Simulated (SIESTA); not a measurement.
# Converging shifted k-point meshes: La₂O₃ (P3m1, 5 atoms in the cell)

```yaml
crystal:
  lattice:
    - [1.97985, -3.42920, 0.00000]
    - [1.97985, 3.42920, 0.00000]
    - [0.00000, 0.00000, 6.16065]
  atoms:
    - { symbol: La, position: [0.33333, 0.66667, 0.25512] }
    - { symbol: La, position: [0.66667, 0.33333, 0.75300] }
    - { symbol: O, position: [0.00000, 0.00000, 0.00000] }
    - { symbol: O, position: [0.33333, 0.66667, 0.64700] }
    - { symbol: O, position: [0.66667, 0.33333, 0.35300] }
```

Method of the run: GGA PBE, numerical atomic orbitals DZP, PseudoDojo PBE standard norm-conserving potentials (rewritten from UPF to PSML) run with SIESTA 5.4.2.

Base settings: XC.functional = GGA; XC.authors = PBE; potentials = PseudoDojo PBE standard; PAO.BasisSize = DZP; PAO.EnergyShift = 0.005 Ry; MeshCutoff = 300 Ry; kgrid.MonkhorstPack = 3 3 2; OccupationFunction = FD; ElectronicTemperature = 0.05 eV; MaxSCFIterations = 150.

Only quantities that move along the ladder and can be compared are tabulated.

Core times come from one kind of shared machine, to one figure; runs under 30 s give none.

The starting cell has typed, rounded lattice constants, without a prior relaxation at this level. Its lattice was rescaled by up to half a per cent. One atom was moved a little off its site on purpose. Values carry the incompleteness of an atom-centred basis. In the base run, with a pressure of about 5 GPa the cell is away from its equilibrium volume at this level.

```csv
kgrid.MonkhorstPack,free energy less the last step's (meV/atom),pressure (GPa),largest difference of a force vector from the last step's (eV/Å),core time / last (rough)
2 2 1 shifted by 0.5 0.5 0.5,-97.48,3.38,0.611,0.1
3 3 2 shifted by 0.5 0.5 0.5,0.09,4.90,0.046,0.08
4 4 3 shifted by 0.5 0.5 0.5,-0.48,4.88,0.008,0.1
6 6 3 shifted by 0.5 0.5 0.5,-0.07,4.88,0.001,0.1
7 7 4 shifted by 0.5 0.5 0.5,0.00,4.87,0.000,0.2
8 8 5 shifted by 0.5 0.5 0.5,0.00,4.87,0.000,0.2
10 10 6 shifted by 0.5 0.5 0.5,0.00,4.87,0.000,0.2
12 12 7 shifted by 0.5 0.5 0.5,0.00,4.87,0.000,0.2
15 15 9 shifted by 0.5 0.5 0.5,0.00,4.87,0.000,0.5
19 19 11 shifted by 0.5 0.5 0.5,0.00,4.87,0.000,0.6
21 21 12 shifted by 0.5 0.5 0.5,0.00,4.87,0.000,1
```

Coarsest kgrid.MonkhorstPack that holds the forces within 0.005 eV/Å of the last step, with all finer ones: 6 6 3 shifted by 0.5 0.5 0.5, at about 0.1 of the last step's time; the step before is off by 0.008 eV/Å.

Coarsest kgrid.MonkhorstPack that holds the pressure within 0.2 GPa of the last step, with all finer ones: 3 3 2 shifted by 0.5 0.5 0.5, at about 0.08 of the last step's time; the step before is off by 1.5 GPa.

Coarsest kgrid.MonkhorstPack that holds the free energy within 1 meV/atom of the last step, with all finer ones: 3 3 2 shifted by 0.5 0.5 0.5, at about 0.08 of the last step's time; the step before is off by 97 meV/atom.
